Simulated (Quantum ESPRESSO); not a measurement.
**A self-consistent single point of AlO₂ (Pnma, 12 atoms in the cell) with Quantum ESPRESSO**

Computed with PBEsol, GBRV 1.5 ultrasoft (PBESOL) pseudopotentials (plane waves; Quantum ESPRESSO).

The input file:

```fortran
&CONTROL
  calculation = 'scf'
  prefix = 'alo2'
  outdir = './tmp'
  pseudo_dir = './'
  tprnfor = .true.
  tstress = .true.
/
&SYSTEM
  ibrav = 0
  nat = 12
  ntyp = 2
  ecutwfc = 40
  ecutrho = 200
  occupations = 'smearing'
  smearing = 'methfessel-paxton'
  degauss = 0.0073499
/
&ELECTRONS
  conv_thr = 1.0d-10
/
ATOMIC_SPECIES
Al    26.9815  al_pbesol_v1.uspp.F.UPF
O     15.9990  o_pbesol_v1.2.uspp.F.UPF
ATOMIC_POSITIONS {angstrom}
Al    1.7628859977    0.9046827500    3.2853574995
Al    5.3022230023    2.7140482500    1.8120925005
Al    1.7696685023    2.7140482500    0.7366324995
Al    5.2954404977    0.9046827500    4.3608175005
O     7.0633427227    2.7140482500    1.2664104780
O     0.0017662772    0.9046827500    3.8310395220
O     3.5343207773    0.9046827500    3.8151354780
O     3.5307882228    2.7140482500    1.2823145220
O     1.7679022251    2.7140482500    3.9579150525
O     5.2972067749    0.9046827500    1.1395349475
O     1.7646522749    0.9046827500    1.4091900525
O     5.3004567251    2.7140482500    3.6882599475
K_POINTS {automatic}
3 6 4  0 0 0
CELL_PARAMETERS {angstrom}
   7.0651090000     0.0000000000     0.0000000000
   0.0000000000     3.6187310000     0.0000000000
   0.0000000000     0.0000000000     5.0974500000
```

Output (repeated stretches shortened):

```
     Message from routine setup:
     using ibrav=0 with symmetry is DISCOURAGED, use correct ibrav instead
     G-vector sticks info
     --------------------
     sticks:   dense  smooth     PW     G-vecs:    dense   smooth      PW
     Sum        1455    1163    347                41965    30101    4907

     bravais-lattice index     =            0
     lattice parameter (alat)  =      13.3511  a.u.
     unit-cell volume          =     879.4775 (a.u.)^3
     number of atoms/cell      =           12
     number of atomic types    =            2
     number of electrons       =        60.00
     number of Kohn-Sham states=           36
     kinetic-energy cutoff     =      40.0000  Ry
     charge density cutoff     =     200.0000  Ry
     scf convergence threshold =      1.0E-10
     mixing beta               =       0.7000
     number of iterations used =            8  plain     mixing
     Exchange-correlation= SLA  PW   PSX  PSC
                           (   1   4  10   8   0   0   0)

     crystal axes: (cart. coord. in units of alat)
               a(1) = (   1.000000   0.000000   0.000000 )
               a(2) = (   0.000000   0.512197   0.000000 )
               a(3) = (   0.000000   0.000000   0.721496 )

     reciprocal axes: (cart. coord. in units 2 pi/alat)
               b(1) = (  1.000000  0.000000  0.000000 )
               b(2) = (  0.000000  1.952372  0.000000 )
               b(3) = (  0.000000  0.000000  1.386008 )

     ./al_pbesol_v1.uspp.F.UPF
     Pseudo is Ultrasoft + core correction, Zval =  3.0
     Using radial grid of  893 points,  3 beta functions with:
     Q(r) pseudized with  8 coefficients,  rinner =    0.900   0.900   0.900
                                                       0.900   0.900

     ./o_pbesol_v1.2.uspp.F.UPF
     Pseudo is Ultrasoft + core correction, Zval =  6.0
     Using radial grid of  737 points,  5 beta functions with:
     Q(r) pseudized with  8 coefficients,  rinner =    0.900   0.900   0.900
                                                       0.900   0.900

     atomic species   valence    mass     pseudopotential
     Al                3.00    26.98150     Al( 1.00)
     O                 6.00    15.99900     O ( 1.00)

      8 Sym. Ops., with inversion, found ( 6 have fractional translation)

   Cartesian axes

     site n.     atom                  positions (alat units)
         1        Al     tau(   1) = (   0.2495200   0.1280494   0.4650116  )
         2        Al     tau(   2) = (   0.7504800   0.3841481   0.2564847  )
         3        Al     tau(   3) = (   0.2504800   0.3841481   0.1042634  )
         4        Al     tau(   4) = (   0.7495200   0.1280494   0.6172329  )
         5        O      tau(   5) = (   0.9997500   0.3841481   0.1792485  )
         6        O      tau(   6) = (   0.0002500   0.1280494   0.5422478  )
         7        O      tau(   7) = (   0.5002500   0.1280494   0.5399967  )
         8        O      tau(   8) = (   0.4997500   0.3841481   0.1814996  )
         9        O      tau(   9) = (   0.2502300   0.3841481   0.5602058  )
        10        O      tau(  10) = (   0.7497700   0.1280494   0.1612905  )
        11        O      tau(  11) = (   0.2497700   0.1280494   0.1994577  )
        12        O      tau(  12) = (   0.7502300   0.3841481   0.5220386  )

     number of k points=    24  Methfessel-Paxton smearing, width (Ry)=  0.0073
                       cart. coord. in units 2pi/alat
        k(    1) = (   0.0000000   0.0000000   0.0000000), wk =   0.0277778
        k(    2) = (   0.0000000   0.0000000   0.3465021), wk =   0.0555556
        k(    3) = (   0.0000000   0.0000000  -0.6930042), wk =   0.0277778
   [... 21 lines left out ...]

     Dense  grid:    41965 G-vectors     FFT dimensions: (  64,  32,  48)

     Smooth grid:    30101 G-vectors     FFT dimensions: (  54,  30,  40)

     Initial potential from superposition of free atoms

     starting charge      59.9906, renormalised to      60.0000

     Self-consistent Calculation

     iteration #  1     ecut=    40.00 Ry     beta= 0.70
     Davidson diagonalization with overlap
     ethr =  1.00E-02,  avg # of iterations =  2.9

     total energy              =    -284.44067953 Ry
     estimated scf accuracy    <       1.54624558 Ry

     iteration #  2     ecut=    40.00 Ry     beta= 0.70
     Davidson diagonalization with overlap
     ethr =  2.58E-03,  avg # of iterations =  2.2

     total energy              =    -284.88477834 Ry
     estimated scf accuracy    <       0.94803517 Ry

     iteration #  3     ecut=    40.00 Ry     beta= 0.70
     Davidson diagonalization with overlap
     ethr =  1.58E-03,  avg # of iterations =  2.0

     total energy              =    -285.01289479 Ry
     estimated scf accuracy    <       0.18220931 Ry

   [... 7 blocks of this kind left out ...]

     iteration # 11     ecut=    40.00 Ry     beta= 0.70
     Davidson diagonalization with overlap
     ethr =  7.02E-13,  avg # of iterations =  3.6

     total energy              =    -285.05440236 Ry
     estimated scf accuracy    <          2.7E-10 Ry

     iteration # 12     ecut=    40.00 Ry     beta= 0.70
     Davidson diagonalization with overlap
     ethr =  4.47E-13,  avg # of iterations =  2.0

     End of self-consistent calculation

          k = 0.0000 0.0000 0.0000 (  3773 PWs)   bands (ev):

   -14.2563 -13.4734 -13.2422 -12.7781 -12.3263 -11.8634 -11.4695 -11.3865
    -1.7883  -0.7088  -0.6327  -0.3396   0.0906   0.1157   0.4706   0.5760
     0.6654   1.0678   1.7950   1.8073   1.8612   2.1609   2.5479   2.7811
     3.2136   3.5056   3.7996   3.8891   3.9713   4.1157   4.2820   4.4678
     8.5515  11.2106  11.2917  13.7473

          k = 0.0000 0.0000 0.3465 (  3747 PWs)   bands (ev):

   -14.1262 -13.4134 -13.3779 -12.8866 -12.2613 -11.9341 -11.4527 -11.3953
    -1.4318  -0.5498  -0.4916  -0.2196  -0.1991   0.2399   0.2843   0.4207
     0.9105   0.9646   1.3382   1.7202   1.8290   2.0101   2.8797   2.8814
     3.1897   3.3912   3.5344   3.7169   4.0232   4.1663   4.2629   4.4155
     9.3943  11.2595  11.5433  13.4942

   [... 22 blocks of this kind left out ...]

     the Fermi energy is     4.2158 ev

!    total energy              =    -285.05440236 Ry
     estimated scf accuracy    <          1.9E-11 Ry
     smearing contrib. (-TS)   =      -0.00043476 Ry
     internal energy E=F+TS    =    -285.05396760 Ry

     The total energy is F=E-TS. E is the sum of the following terms:
     one-electron contribution =     -79.24425078 Ry
     hartree contribution      =      75.55823796 Ry
     xc contribution           =     -74.40993573 Ry
     ewald contribution        =    -206.95801905 Ry

     convergence has been achieved in  12 iterations

     Forces acting on atoms (cartesian axes, Ry/au):

     atom    1 type  1   force =     0.00206940    0.00000000    0.00623979
     atom    2 type  1   force =    -0.00206940    0.00000000   -0.00623979
     atom    3 type  1   force =    -0.00206940    0.00000000    0.00623979
     atom    4 type  1   force =     0.00206940    0.00000000   -0.00623979
     atom    5 type  2   force =     0.00136144    0.00000000    0.00071637
     atom    6 type  2   force =    -0.00136144   -0.00000000   -0.00071637
     atom    7 type  2   force =    -0.00136144    0.00000000    0.00071637
     atom    8 type  2   force =     0.00136144    0.00000000   -0.00071637
     atom    9 type  2   force =     0.00000124   -0.00000000    0.00972051
     atom   10 type  2   force =    -0.00000124   -0.00000000   -0.00972051
     atom   11 type  2   force =    -0.00000124    0.00000000    0.00972051
     atom   12 type  2   force =     0.00000124    0.00000000   -0.00972051

     Total force =     0.023670     Total SCF correction =     0.000001

          total   stress  (Ry/bohr**3)                   (kbar)     P=     -135.21
  -0.00130200   0.00000000   0.00000000         -191.53        0.00        0.00
   0.00000000  -0.00083235   0.00000000            0.00     -122.44        0.00
   0.00000000   0.00000000  -0.00062302            0.00        0.00      -91.65

   JOB DONE.
```

The run converged in 12 iterations.

The starting cell comes from a database of computed structures (which also holds hypothetical and non-ambient phases and stackings), without a prior relaxation at this level. Its lattice was rescaled by a random factor within 2.5 % of one. With a pressure of about -14 GPa the cell is away from its equilibrium volume at this level. The run gives no clean gap (levels at the Fermi energy touch, overlap or are partly filled at this smearing), which alone does not show that the compound is a metal. It was also done without spin polarisation, although AlO₂ has an odd number of electrons per formula unit and so holes in its oxygen 2p bands. A magnetic state, which could lie lower and open a gap, was not tried.

Cost on one core of a shared machine: roughly 60 s.
